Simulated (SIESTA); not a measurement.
SIESTA run on a (001) slab of PbTe (cut from a parent of space group no. 225; 8 atoms in the cell): self-consistent single point.

Method: GGA PBE, numerical atomic orbitals DZP, PseudoDojo PBE standard norm-conserving potentials (rewritten from UPF to PSML) in SIESTA.

```
PbTe
1.0
    4.55421     0.00000     0.00000
   -4.55421     4.55421     0.00000
    0.00000     0.00000    23.66092
Pb Te
4 4
Direct
  0.00000   0.00000   0.43195
  0.00000   0.50000   0.29585
  0.00000   0.00000   0.70415
  0.00000   0.50000   0.56805
  0.00000   0.50000   0.43195
  0.00000   0.00000   0.29585
  0.00000   0.50000   0.70415
  0.00000   0.00000   0.56805
```

Reference input (self-consistent single point, DFT, GGA PBE, numerical atomic orbitals DZP, PseudoDojo PBE standard norm-conserving potentials (rewritten from UPF to PSML)): XC.functional = GGA; XC.authors = PBE; potentials = PseudoDojo PBE standard; PAO.BasisSize = DZP; PAO.EnergyShift = 0.01 Ry; MeshCutoff = 350 Ry; kgrid.MonkhorstPack = 4 4 1; OccupationFunction = FD; ElectronicTemperature = 0.05 eV; MaxSCFIterations = 150; SCF.Mixer.Method = Broyden; SCF.Mixer.Weight = 0.1. This run's input differs from it in these lines:

```diff
@@ -34,4 +34,4 @@
 %block kgrid.MonkhorstPack
-    4   0   0  0.0
-    0   4   0  0.0
+    8   0   0  0.0
+    0   8   0  0.0
     0   0   1  0.0
```

Output (repeated stretches shortened):

```
        iscf     Eharris(eV)        E_KS(eV)     FreeEng(eV)     dDmax    Ef(eV) dHmax(eV)
   scf:    1   -19017.935417   -19005.450923   -19005.450924  0.711392 -3.040857  4.665457
   scf:    2   -19006.313576   -19005.913756   -19005.913758  0.024339 -3.134088  3.369389
   scf:    3   -19006.742189   -19006.359117   -19006.359119  0.031007 -3.226871  2.260143
   scf:    4   -19006.810019   -19006.650535   -19006.650540  0.046874 -3.356349  0.941160
   scf:    5   -19006.683242   -19006.681040   -19006.681043  0.020703 -3.430861  0.418442
   [... 3 lines left out ...]
   scf:    9   -19006.691412   -19006.691323   -19006.691326  0.001106 -3.403445  0.008606
   scf:   10   -19006.691308   -19006.691318   -19006.691321  0.000143 -3.402455  0.013150
   scf:   11   -19006.691329   -19006.691326   -19006.691329  0.000204 -3.403112  0.001567
   scf:   12   -19006.691327   -19006.691326   -19006.691330  0.000033 -3.402786  0.000558
SCF Convergence by DM+H criterion
max |DM_out - DM_in|         :     0.0000326776
max |H_out - H_in|      (eV) :     0.0005579583
SCF cycle converged after 12 iterations

Using DM_out to compute the final energy and forces

siesta: E_KS(eV) =           -19006.6913

siesta: E_KS - E_eggbox =    -19006.6913

siesta: Atomic forces (eV/Ang):
     1    0.000000    0.000000   -0.375663
     2    0.000000   -0.000000    0.245317
     3    0.000000    0.000000   -0.245317
     4    0.000000    0.000000    0.375663
     5    0.000000   -0.000000   -0.319731
     6    0.000000    0.000000   -0.092275
     7    0.000000   -0.000000    0.092275
     8   -0.000000    0.000000    0.319731
   Tot    0.000000    0.000000    0.000000
   Max    0.375663
   Res    0.161257    sqrt( Sum f_i^2 / 3N )
   Max    0.375663    constrained

   [... lines left out ...]
siesta: FreeEng =    -19006.691330
   [... lines left out ...]

siesta: Cell volume =        490.746186 Ang**3

siesta: Pressure (static):
siesta:                Solid            Molecule  Units
siesta:           0.00006257          0.00005694  Ry/Bohr**3
siesta:           0.00574455          0.00522775  eV/Ang**3
siesta:           9.20378612          8.37578454  kBar

siesta: Electric dipole (a.u.)  =    0.000000    0.000000    0.000000
siesta: Electric dipole (Debye) =    0.000000    0.000000    0.000000
```

The run converged in 12 iterations. Against the reference run the free energy drops by 4.3 meV/atom, the largest force hardly changes (0.377 to 0.376 eV/Å) and the gap on the mesh goes from 1.246 to 1.157 eV.

The starting cell has typed, rounded lattice constants, without a prior relaxation at this level. The slab is cut from that crystal, and its faces are unrelaxed. Its lattice was rescaled by up to half a per cent. Spin-orbit coupling is off. Spin polarisation is off, though cut faces can carry moments; a gap of a slab can lie between surface states. Values carry the incompleteness of an atom-centred basis.

Cost on one core of a shared machine: roughly 60 s.
